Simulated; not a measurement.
```yaml
crystal:
  lattice:
    - [0.00000, 4.35314, 4.35314]
    - [4.34820, -0.00657, 4.35972]
    - [4.34820, 4.35972, -0.00657]
  atoms:
    - { symbol: Ta, position: [0.00000, 0.00000, 0.00000] }
    - { symbol: V, position: [0.00000, 0.00000, 0.50000] }
    - { symbol: V, position: [0.00000, 0.50000, 0.00000] }
    - { symbol: Ta, position: [0.00000, 0.50000, 0.50000] }
    - { symbol: Ta, position: [0.50000, 0.00000, 0.00000] }
    - { symbol: Ta, position: [0.50000, 0.00000, 0.50000] }
    - { symbol: Ta, position: [0.50000, 0.50000, 0.00000] }
    - { symbol: Ta, position: [0.50000, 0.50000, 0.50000] }
    - { symbol: N, position: [0.24218, 0.25000, 0.25000] }
    - { symbol: N, position: [0.24542, 0.25458, 0.75458] }
    - { symbol: N, position: [0.24542, 0.75458, 0.25458] }
    - { symbol: N, position: [0.24218, 0.75000, 0.75000] }
    - { symbol: N, position: [0.75782, 0.25000, 0.25000] }
    - { symbol: N, position: [0.75458, 0.24542, 0.74542] }
    - { symbol: N, position: [0.75458, 0.74542, 0.24542] }
    - { symbol: N, position: [0.75782, 0.75000, 0.75000] }
```

The mixing enthalpy is taken against the end members in the rock salt type (which need not be the stable form of TaN), relaxed in the same cell and mesh, with VN and TaN held in the symmetric form, which may not be a minimum.

All values below come from PBE (plane waves to 420 eV, PAW). Scalar-relativistic, without spin–orbit coupling; the runs are not spin-polarised. Its k-point mesh 5×5×5, Fermi–Dirac width 0.05 eV.

### Question
Give the composition and order of this alloy cell, and its volume, bond lengths and mixing enthalpy.

### Answer
A 16-atom cell of (V,Ta)N started in the rock salt structure, site fractions V 0.250, Ta 0.750, short-range order -0.11 in the first shell of the mixed sites (0 is random, a negative value favours unlike neighbours), space group Cmmm at the end, an ordered arrangement that its symmetry holds.
| Property | Result |
|---|---|
| volume per atom | 10.33 Å³ |
| N–Ta bonds | 2.190 Å on average, from 2.175 to 2.214 (36) |
| N–V bonds | 2.142 Å on average, from 2.134 to 2.146 (12) |
| mixing enthalpy per site of the mixed sublattice | -11 meV |
| departure of the mean lattice parameter from Vegard's line | +0.3 % |
